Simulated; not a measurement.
Start of a relaxation of (AlP)8/(GaAs)1 zinc blende (111) superlattice on GaAs:

```
CELL_PARAMETERS angstrom
      4.06308     0.00000     0.00000
     -2.03154     3.51873     0.00000
      0.00000     0.00000    27.96586
ATOMIC_POSITIONS crystal
  Al 0.00000 0.00000 0.00000
  P  0.00000 0.00000 0.08263
  Al 0.33333 0.66667 0.11018
  P  0.33333 0.66667 0.19281
  Al 0.66667 0.33333 0.22035
  P  0.66667 0.33333 0.30298
  Al 0.00000 0.00000 0.33053
  P  0.00000 0.00000 0.41316
  Al 0.33333 0.66667 0.44070
  P  0.33333 0.66667 0.52334
  Al 0.66667 0.33333 0.55088
  P  0.66667 0.33333 0.63351
  Al 0.00000 0.00000 0.66106
  P  0.00000 0.00000 0.74369
  Al 0.33333 0.66667 0.77123
  P  0.33333 0.66667 0.85387
  Ga 0.66667 0.33333 0.88246
  As 0.66667 0.33333 0.97140
```

Level of theory: PBE (plane waves to 420 eV, PAW). Scalar-relativistic, without spin–orbit coupling. Its k-point mesh 9×9×1, Fermi–Dirac width 0.01 eV.

Held fixed: cell quantities a, b, angles; free forces relaxed under 0.02 eV/Å.

What does it relax into, and how much energy is released?

The energy falls by 0.188 eV, and the end has space group P3m1, which the start had and the run cannot lower.

```
CELL_PARAMETERS angstrom
      4.06308     0.00000     0.00000
     -2.03154     3.51873     0.00000
      0.00000     0.00000    28.22135
ATOMIC_POSITIONS crystal
  Al 0.00000 0.00000 0.99860
  P  0.00000 0.00000 0.08326
  Al 0.33333 0.66667 0.10906
  P  0.33333 0.66667 0.19366
  Al 0.66667 0.33333 0.21936
  P  0.66667 0.33333 0.30395
  Al 0.00000 0.00000 0.32966
  P  0.00000 0.00000 0.41425
  Al 0.33333 0.66667 0.43998
  P  0.33333 0.66667 0.52458
  Al 0.66667 0.33333 0.55034
  P  0.66667 0.33333 0.63494
  Al 0.00000 0.00000 0.66070
  P  0.00000 0.00000 0.74531
  Al 0.33333 0.66667 0.77082
  P  0.33333 0.66667 0.85521
  Ga 0.66667 0.33333 0.88150
  As 0.66667 0.33333 0.96960
```
